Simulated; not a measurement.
# Pressure series in FeS2

The parent structure is FeS$_{2}$ (space group Pnnm, No. 58; non-magnetic).

```xyz
6
Lattice="4.3675 0.0000 0.0000 0.0000 5.3332 0.0000 0.0000 0.0000 3.3445" Properties=species:S:1:pos:R:3 pbc="T T T"
Fe     2.1837     2.6666     1.6722
Fe     0.0000     0.0000     0.0000
S      3.0886     4.6633     1.6722
S      0.9049     3.3364     0.0000
S      3.4626     1.9967     0.0000
S      1.2789     0.6698     1.6722
```

Cell and atoms are relaxed at each pressure.

Method: PBEsol (PAW, no SOC), earlier PAW set.

| P (GPa) | V (Å³/atom) |
|---|---|
| -2.00 | 13.139 |
| -1.00 | 13.060 |
| 0.31 | 12.961 |
| 0.70 | 12.931 |
| 1.50 | 12.874 |
| 3.00 | 12.769 |
| 5.00 | 12.636 |
| 7.50 | 12.480 |
| 10.00 | 12.334 |

Q: Fit a third-order Birch–Murnaghan equation of state.

A: Least squares on P(V) = (3B₀/2)[(V₀/V)^(7/3) − (V₀/V)^(5/3)]·[1 + (3/4)(B₀′ − 4)((V₀/V)^(2/3) − 1)] gives V₀ = 12.98 Å³/atom, B₀ = 173 GPa and B₀′ = 4.7.

Between the base and pressure 10 GPa the gap moves from 0.91 eV to 1.03 eV, a mean slope of 12 meV/GPa.

Load acts through the strain it causes; cell and atoms are relaxed under it. Stability against distortions was not tested. Competing high-pressure phases were not computed. Seeded moments were not kept for the base. The final runs are not spin-polarised.
